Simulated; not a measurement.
Levels about the gap of amorphous Hf$_{17}$O$_{36}$Al (54 atoms in a cell of 687 Å³, 8.80 g/cm³; zone centre alone, so wide bands show as single levels with stretches between that a denser mesh fills), at the geometry that PBE relaxed, where it gives 0.0 GPa on a denser mesh. The participation number counts the atoms over which a state spreads; weights are charges in smoothed Voronoi cells. The levels come from a single point, so bond lengths are those of that geometry. Method of the levels: PBE, scalar-relativistic without spin-orbit coupling. Sampling: the zone centre alone; Fermi-Dirac width 0.02 eV; collinear spin, started from a total moment of 1 μB (at the end a net moment of 1.0 μB). The usual formal charges leave 1 holes over, so the level spacing at the Fermi energy parts defect or band states and needn't be the band gap. In the spin-polarised cell the level spacing at the Fermi energy can part levels of unlike spin. At PBE the levels at the empty edge of the gap are localised (band-tail or defect states), and the nearest spread-out levels lie 4.1 eV apart at the zone centre. The spacing of 0.42 eV at the Fermi energy is a value of this cell and mesh.

It comes from a melt-quench run on a machine-learned potential (CHGNet), relaxed afterwards by DFT. O atoms were pushed apart under 1.9 Å during the dynamics, to hinder bonds among them. The hot cell started wider than the set density and was brought back towards it in steps. It is the lowest in DFT energy of 2 quenches. It is a model cell: composition and starting density were chosen by hand, and all elements were melted together. No dispersion term was used. Its density started from a set value of 8.68 and ended at 8.80 g/cm³. The quench (nominally 380 K/ps over its main leg) was far faster than any real one, so the model tends to hold more defects than a real film. A cell of this size samples the disorder only roughly. Volume and shape were free in the relaxation.

| E - E(highest filled), eV | filling | spin | participation number | largest on | weight O | weight Hf | weight Al |
|---|---|---|---|---|---|---|---|
| -0.21 | filled | up | 15.3 | O, 2 neighbours | 0.95 | 0.05 | 0.00 |
| -0.19 | filled | up | 19.4 | O, 3 neighbours | 0.95 | 0.04 | 0.00 |
| -0.18 | filled | dn | 19.7 | O, 2 neighbours | 0.95 | 0.05 | 0.00 |
| -0.06 | filled | dn | 10.4 | O, 4 neighbours | 0.96 | 0.04 | 0.00 |
| -0.05 | filled | up | 11.0 | O, 4 neighbours | 0.96 | 0.04 | 0.00 |
| -0.01 | filled | up | 12.4 | O, 4 neighbours | 0.95 | 0.05 | 0.00 |
| 0.00 | filled | dn | 12.7 | O, 4 neighbours | 0.95 | 0.05 | 0.00 |
| 0.42 | empty | dn | 3.6 | O, 3 neighbours | 0.96 | 0.04 | 0.00 |
| 4.08 | empty | up | 23.9 | Hf, 7 neighbours | 0.39 | 0.61 | 0.00 |
| 4.08 | empty | dn | 24.0 | Hf, 7 neighbours | 0.39 | 0.61 | 0.00 |
| 4.14 | empty | up | 22.8 | Hf, 7 neighbours | 0.45 | 0.54 | 0.00 |
| 4.14 | empty | dn | 22.7 | Hf, 7 neighbours | 0.45 | 0.55 | 0.00 |
| 4.41 | empty | up | 16.0 | Hf, 6 neighbours | 0.41 | 0.59 | 0.00 |
| 4.42 | empty | dn | 16.1 | Hf, 6 neighbours | 0.41 | 0.59 | 0.00 |

Most localised among these is the empty level at +0.42 eV, on a O atom, which has 3 neighbours (Hf 2.15 Å, Hf 2.23 Å, Hf 2.28 Å).
